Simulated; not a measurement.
The reference is PbTiO₃ (space group P4mm, No. 99; a = 3.842 Å, c = 4.487 Å). Axes: x, y, z lie along a, b, c of the conventional cell.

All numbers come from an electronic-structure code, r2SCAN, PAW, cutoff 500 eV, no SOC.

Strains are applied to the cell and any free atomic positions relax; under biaxial strain the out-of-plane vector relaxes too; under stress the whole cell relaxes.

One change was made to it. Results:

```
quantity                          base    after
-----------------------------  -------  -------
width of the top valence band  1.61 eV  1.68 eV
smallest direct gap            3.16 eV  3.14 eV
```

Q: What was done to the base?
A. isotropic strain −0.83 %
B. biaxial strain −0.61 %, plane normal [001], relaxed out of plane
C. uniaxial stress, 8 GPa compression along z

A: A, isotropic strain −0.83 %. For comparison, the smallest direct gap in the other runs: biaxial strain −0.61 %, plane normal [001], relaxed out of plane gives 3.29 eV; uniaxial stress, 8 GPa compression along z gives 1.88 eV.

With Pb present, leaving out spin-orbit coupling can change the band edges. Stability under load was not tested beyond the relaxation. All final runs are without spin polarisation.
